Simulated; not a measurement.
# Alloy series in WS2

The reference is WS₂ in the 2H-MoS2 type structure (space group P6_3/mmc, No. 194; a = 3.154 Å, c = 12.137 Å; layered, stacked along the Cartesian z axis).

The other end (x = 1) is Pb2W (space group P6_3/mmc, No. 194; a hypothetical phase, not in the database extracts checked; layered, stacked along the Cartesian z axis): 24.01 Å³/atom, gap zero; this end may not be an ambient phase.

Pb replaces a fraction x of S; each row is one arrangement (x, atoms in the cell, starting space group or random), fully relaxed.

The values are results of PBE-D3(BJ) (plane waves to 420 eV, PAW, without spin-orbit coupling), not measurements.

Notes on the quantities. mixing energy: to 0.01 eV only: unlike meshes or grids; against an end that may be hypothetical; deviation of the volume from the linear: Vegard-type) interpolation.

| change | mixing energy | deviation of the volume from the linear | shortest interatomic distance |
|---|---|---|---|
| base | – | – | 2.407 Å |
| x(Pb) = 0.25, 12 atoms, P2_1/m | +0.03 eV/atom | +0.7 % | 2.370 Å |
| x(Pb) = 0.5, 12 atoms, Pmma | 0.00 eV/atom | [?] | [?] |
| x(Pb) = 0.625, 12 atoms, Pm | +0.01 eV/atom | +2.2 % | – |
| x(Pb) = 0.75, 12 atoms, P2/m | -0.04 eV/atom | +2.0 % | 2.454 Å |

Problem. What belongs in the blanks?

Solution. 
- x(Pb) = 0.5, 12 atoms, Pmma, deviation of the volume from the linear: -2.8 %
- x(Pb) = 0.5, 12 atoms, Pmma, shortest interatomic distance: 2.391 Å

These are small ordered cells, not random alloys; other orderings at the same x differ. Spin-orbit coupling, missing from the scalar runs, can matter with Pb and W. Whether these cells are dynamically stable was not tested. All final runs are without spin polarisation. Pb2W changed shape or symmetry markedly on relaxing and may have left the parent's structure type. Pb2W and Pb3W2S have a high density of states at the Fermi level and may be magnetic at this level. Under x(Pb) = 0.5, 12 atoms, Pmma, x(Pb) = 0.625, 12 atoms, Pm and x(Pb) = 0.75, 12 atoms, P2/m the cell changed shape so far that it is another structure. The D3 term's C6 switches between coordination references near this geometry, which can add small steps to energies. A zero or small gap of PbW2S3 can be the functional's error rather than a property of the material.

The program is a quantum-chemistry and plane-wave code.
